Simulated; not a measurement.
Results of BLYP (plane waves, PAW) for L1₀ (CuAu-type) FePd.

Settings: plane-wave cutoff 520 eV, 20×20×16 k mesh (along the axes of the cell as run), Fermi–Dirac smearing 0.05 eV, spin-polarised with parallel moments, scalar-relativistic PAW data made under PBE.

Shape and atoms are relaxed at each volume.

Pressure at four volumes; x = ln(V/14.609 Å³). One pressure is withheld.

```
V (Å³/atom)        x  P (GPa)
-----------  -------  -------
14.024       -0.0409     6.34
14.609        0.0000     0.00
14.901        0.0198    -2.63
15.193        0.0392        ?
```

**Question.** Pass a parabola P(x) through the three rows shown, estimate the bulk modulus and its pressure derivative near zero pressure, and predict the withheld pressure.

**Answer.** Slopes between the rows: (0.00 − (6.34))/(0.0000 − (-0.0409)) = -155.01 and (-2.63 − (0.00))/(0.0198 − (0.0000)) = -132.83 GPa. Their difference over the span 0.0607 is c = 22.18/0.0607 = 365.4 GPa, so P(x) = 6.34 + (-155.01)(x − (-0.0409)) + 365.4 (x − (-0.0409))(x − (0.0000)). At the middle row B = −dP/dx = −[-155.01 + 365.4 × 0.0409] = 140.1 GPa, and B′ = dB/dP = 2c/B = 5.2. At x = 0.0392 the parabola gives -4.93 GPa; the run gives -4.96 GPa. The Birch–Murnaghan fit to the energies at all volumes has B0 = 140 GPa and B′ = 5.1.

Note: the bulk modulus comes from volumes at which shape and atoms were relaxed.

The program is a quantum-chemistry and plane-wave code.
